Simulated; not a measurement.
Band-edge transport in semiconductors and insulators: AlN (F-43m) under several functionals (unnamed code without spin-orbit coupling). The PBE cell:

Space group F-43m (No. 216); a = b = c = 4.403 Å, α = β = γ = 90.00°

| atom | site | symmetry | x | y | z |
|---|---|---|---|---|---|
| Al | 4a | -43m | 0.0000 | 0.0000 | 0.0000 |
| N | 4c | -43m | 0.2500 | 0.2500 | 0.2500 |
(The calculation used a cell of 2 atoms; values per cell refer to that cell.)

```tsv
Functional	cell relaxed with	volume (Å³/atom)	band gap	electron conductivity mass	hole conductivity mass	Seebeck coefficient, n-type 1e19 cm⁻³
PBE	PBE	10.67	3.31 eV	0.38 mₑ	1.42 mₑ	-270 μV/K
PBEsol	PBEsol	10.49	3.19 eV	0.37 mₑ	1.39 mₑ	-268 μV/K
```

For the band gap, PBE gives 3.31 eV and PBEsol 3.19 eV: PBE lies 4 % above.

The PBE and PBEsol rows stand on cells whose volumes differ by 1.8 %, so the difference holds the effect of the cell as well as that of the functional.

Masses are for dilute carriers at 300 K, harmonic means over directions unless an axis is named. Seebeck coefficients are for the stated density at 300 K, with one relaxation time for all states and whether or not that doping can be reached. Spin-orbit coupling is left out.

AlN (F-43m) is not the form stable at room temperature and pressure; it is a metastable, high-pressure, high- or low-temperature or hypothetical form.
